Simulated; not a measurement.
Consider ZrO2 (space group P4_2/nmc, No. 137).

```yaml
crystal:
  lattice:
    - [3.58445, 0.00000, 0.00000]
    - [0.00000, 3.58445, 0.00000]
    - [0.00000, 0.00000, 5.17714]
  atoms:
    - { symbol: Zr, position: [0.00000, 0.00000, 0.00000] }
    - { symbol: Zr, position: [0.50000, 0.50000, 0.50000] }
    - { symbol: O, position: [0.00000, 0.50000, 0.20147] }
    - { symbol: O, position: [0.00000, 0.50000, 0.70147] }
    - { symbol: O, position: [0.50000, 0.00000, 0.29853] }
    - { symbol: O, position: [0.50000, 0.00000, 0.79853] }
```

Cartesian axes are those of the cell as printed.

The values are results of PBEsol, without spin-orbit coupling, not measurements.

For the base:

| Item | Result |
|---|---|
| Electron mass | 2.1 mₑ along c, 0.57 mₑ across (at Γ) |
| Smallest direct gap | 4.12 eV |

Modification: a pure shear with ε_xz = ε_zx = -0.0076; the atoms relax in the strained cell.

Problem. What does the calculation give for the electron mass, stress, smallest direct gap and largest internal atomic displacement after the change?

Solution. The electron mass becomes 2.1 mₑ along z, 0.57 mₑ across (at Γ) (base: 2.1 mₑ along c, 0.57 mₑ across (at Γ)); the stress (xx, yy, zz, yz, xz, xy; compression positive) amounts to (0.12, 0.01, 0.09, 0.00, 0.47, 0.00) GPa; the smallest direct gap is still 4.12 eV; the largest internal atomic displacement comes out as 0.018 Å.

Effective masses come from finite differences of ±0.01 Å⁻¹. No phonon test of stability was made. This is not the structure that ZrO2 has at room temperature and ambient pressure.
